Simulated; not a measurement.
A periodic model of amorphous Hf10Si10O40 on rock-salt TiN (001): Atoms 1 to 72 are the crystal's; the lateral cell is the crystal's, and c was relaxed. No test for moments was run.

```
Hf5Ti18N18O20Si5
1.0
    9.00904     0.00000     0.00000
    0.00000     9.00904     0.00000
    0.00000     0.00000    19.69500
N Ti Hf Si O
36 36 10 10 40
Direct
  0.02253   0.00872   0.01753
  0.01888   0.33955   0.01774
  0.02209   0.67379   0.00895
  0.36202   0.01235   0.01013
  0.35904   0.34389   0.01988
  0.35927   0.67403   0.01741
  0.68886   0.00581   0.02294
  0.69172   0.34215   0.01960
  0.68836   0.66983   0.01907
  0.18942   0.17271   0.12342
  0.18899   0.50671   0.12275
  0.18935   0.84126   0.12442
  0.52235   0.17272   0.12624
  0.52304   0.50615   0.12536
  0.52276   0.84013   0.12473
  0.85643   0.17219   0.12507
  0.85628   0.50587   0.12388
  0.85639   0.83949   0.12385
  0.02142   0.00521   0.23383
  0.02145   0.33859   0.23385
  0.02293   0.67239   0.23107
  0.35566   0.00495   0.23223
  0.35494   0.33911   0.23338
  0.35520   0.67195   0.23425
  0.68899   0.00466   0.23601
  0.68882   0.33653   0.23623
  0.68915   0.67152   0.23589
  0.18717   0.17349   0.33818
  0.18736   0.50473   0.33590
  0.18829   0.83507   0.34662
  0.51797   0.16892   0.34371
  0.52323   0.50514   0.33919
  0.52323   0.83416   0.34062
  0.85647   0.16879   0.34768
  0.85540   0.50527   0.33615
  0.85461   0.83586   0.33876
  0.18312   0.18332   0.01963
  0.19803   0.50752   0.01823
  0.19356   0.84620   0.01679
  0.53216   0.18453   0.02033
  0.52163   0.50929   0.02599
  0.52880   0.83277   0.02251
  0.85947   0.16562   0.00844
  0.84973   0.49852   0.02495
  0.84960   0.84314   0.01980
  0.02247   0.00670   0.12612
  0.02178   0.33605   0.12612
  0.02670   0.67651   0.12075
  0.35518   0.00608   0.11995
  0.35440   0.33869   0.12703
  0.35282   0.67591   0.12702
  0.69088   0.00827   0.12869
  0.69122   0.33401   0.12860
  0.68971   0.67525   0.12731
  0.18851   0.17096   0.23086
  0.18788   0.50560   0.23028
  0.18956   0.84145   0.23631
  0.51961   0.17003   0.23593
  0.52326   0.50518   0.23188
  0.52182   0.83804   0.23233
  0.85653   0.17054   0.23735
  0.85531   0.50487   0.23016
  0.85618   0.83773   0.23117
  0.02459   0.00555   0.34031
  0.02372   0.34386   0.33811
  0.01968   0.67119   0.33728
  0.35072   0.00102   0.34037
  0.34615   0.34059   0.33701
  0.36202   0.66760   0.33980
  0.68785   0.99110   0.33927
  0.68636   0.34666   0.34289
  0.69227   0.66846   0.34060
  0.79882   0.66991   0.72830
  0.86693   0.17059   0.46018
  0.65219   0.98683   0.57342
  0.04385   0.70064   0.90313
  0.36569   0.02104   0.90666
  0.18462   0.84270   0.46003
  0.49794   0.17189   0.45260
  0.09777   0.51263   0.62685
  0.67635   0.63101   0.56007
  0.44973   0.51403   0.73069
  0.58367   0.35070   0.59808
  0.91867   0.54276   0.47475
  0.69513   0.21262   0.87181
  0.68699   0.80347   0.85265
  0.00441   0.84106   0.61039
  0.90804   0.42687   0.80236
  0.72251   0.04672   0.73936
  0.95869   0.15591   0.64043
  0.34191   0.50077   0.49273
  0.21184   0.36277   0.85658
  0.02892   0.66595   0.44099
  0.52640   0.18783   0.56041
  0.26995   0.57280   0.68706
  0.82883   0.79652   0.90537
  0.97453   0.37450   0.45131
  0.85159   0.14669   0.57147
  0.62406   0.99593   0.67577
  0.63482   0.65690   0.80729
  0.17182   0.50527   0.90740
  0.19917   0.85797   0.90363
  0.06289   0.30001   0.64294
  0.23238   0.20461   0.89806
  0.33910   0.65563   0.44950
  0.13248   0.78789   0.55895
  0.86491   0.14020   0.71225
  0.82930   0.83714   0.58348
  0.94473   0.60549   0.81816
  0.83138   0.13946   0.91332
  0.68417   0.02518   0.46557
  0.62721   0.63164   0.66982
  0.99197   0.71556   0.67265
  0.68233   0.31014   0.44295
  0.34885   0.99914   0.44848
  0.54495   0.80618   0.55374
  0.35504   0.35185   0.44481
  0.85233   0.45404   0.72404
  0.77179   0.88933   0.78200
  0.20346   0.48046   0.54323
  0.02424   0.00595   0.44842
  0.76580   0.37646   0.84952
  0.48795   0.49122   0.54474
  0.53809   0.19372   0.91366
  0.54254   0.87880   0.88766
  0.35417   0.41022   0.81021
  0.64106   0.13973   0.79860
  0.91070   0.54805   0.55972
  0.05578   0.00190   0.63947
  0.74784   0.60916   0.46083
  0.06089   0.33412   0.81003
  0.49345   0.34726   0.67239
```

Calculation: PBE, scalar-relativistic without spin-orbit coupling (plane waves to 420 eV, PAW).

The film was packed at random, melted and quenched on the CHGNet potential while the crystal's atoms were held, annealed with the faces free, and all was then relaxed with DFT. O and N atoms were pushed apart under 1.9 Å during the dynamics, to hinder bonds among them. The hot cell started wider than the set density and was brought back towards it in steps. It is the lowest in DFT energy of 8 quenches. It is a model cell: composition and starting density were chosen by hand. No dispersion term was used.

Cut-offs for bonds: N-N 1.70 Å, N-Ti 2.44 Å, N-Hf 2.71 Å, N-Si 2.18 Å, N-O 1.64 Å, Ti-Ti 3.12 Å, Ti-Hf 3.23 Å, Ti-Si 2.78 Å, Ti-O 2.49 Å, Hf-Hf 3.34 Å, Hf-Si 2.89 Å, Hf-O 2.68 Å, Si-Si 2.60 Å, Si-O 2.04 Å, O-O 1.58 Å. Two cations that share two anions don't count as bonded, nor two that share one unless they lie closer than Ti-Ti 3.04 Å, Ti-Hf 3.15 Å, Ti-Si 2.71 Å, Hf-Hf 3.25 Å, Hf-Si 2.81 Å, Si-Si 2.38 Å.

Which bonds join crystal and film, and how many per nm² of interface (two interfaces a cell)?

Ti-O: 14 (8.6 per nm²), N-Hf: 5 (3.1 per nm²).

Give the coordination and bond lengths of the film's atoms.


Mean coordination of Hf by anions: 5.60 (4 with 5, 6 with 6); 1 close contacts or bonds to cations besides
Mean coordination of Si by anions: 3.90 (1 with 3, 9 with 4); 1 close contacts or bonds to cations besides
Mean coordination of O: 2.60 (16 with 2, 24 with 3)
Mean Hf-O bond: 2.114 Å (spread 0.122 Å, 51 counted)
Mean Si-O bond: 1.657 Å (spread 0.046 Å, 39 counted)
Bond angle at Hf: mean 104.4°, spread 29.6°
Bond angle at Si: mean 108.7°, spread 10.8°
Bond angle at O: mean 119.7°, spread 21.8°

How many Si atoms have 0, 1, 2, 3 and 4 or more oxygen neighbours?

3: 1, 4: 9.
